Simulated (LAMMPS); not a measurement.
LAMMPS 22 Jul 2025, classical MD, Stillinger-Weber (CdTe.sw): CdTe, 31075 atoms.

```text
units metal
atom_style atomic
read_data unit.data
replicate 20 20 20
pair_style sw
pair_coeff * * CdTe.sw Cd Te
region ball sphere $(lx/2) $(ly/2) $(lz/2) $(lx/2.05) side out units box
delete_atoms region ball
change_box all x delta 0.0 $(lx) y delta 0.0 $(ly) z delta 0.0 $(lz) units box
velocity all create 1600 4928 dist gaussian loop geom
fix 1 all nve
fix 2 all langevin 800 800 0.04 9876 zero yes
timestep 0.001
thermo 100
run 300
reset_timestep 0
write_restart start.rst
```

```text
read_restart start.rst
pair_style sw
pair_coeff * * CdTe.sw Cd Te
neighbor 2.0 bin
neigh_modify every 1 delay 0 check yes
fix 1 all nve
timestep 0.001
thermo_style custom step temp pe etotal press
thermo_modify format float %.10g
thermo 100
group probe id 1:48
dump probe probe custom 1000000 forces.txt id fx fy fz
dump_modify probe sort id format float %.8g
run 800
```

box: 259.2 × 259.2 × 259.2 Å, the particle off centre in vacuum.

start: generated zinc blende lattice, warmed in an untimed run.

Compared values: energy and forces of the first step, drift over the run.

Hardware: Arm Neoverse V2, 96 cores on 1 socket, no SMT, 1 L3 cache group.

Each time is the median wall time of two to five repeats, run one at a time on the otherwise empty machine; start-up is included. Unless noted, each process is bound to its own block of adjacent cores. Build: PyPI wheel: MPICH, OPENMP and OPT packages. Other compilers and libraries give other times. Scratch files lie in a memory file system. A preparatory run goes ahead and isn't timed.

Started as
```bash
# ahead of the timed run: OMP_NUM_THREADS=1 mpirun -np 48 lmp -in in.warm -log none -nocite
OMP_NUM_THREADS=1 mpirun -np 64 lmp -in in.lmp -log log.lammps -nocite
```
(64 ranks, comm = brick (default), balance = none (default)) it takes 4.6 s and 8 neighbour list builds.

Question: How long does it take after this change: comm = tiled, balance = balance 1.05 rcb?

Answer: About 0.89 s (3 runs within 1 %): 5.1× as fast. The largest move is in other (Other): 3.7 s to 0.0075 s. The slowest rank's pair time is 8.05 times the mean in the first run and 1.19 times in the second; the others wait. Change in the result: energy equal as printed, forces on 48 atoms equal as printed, drift of the total energy equal as printed.
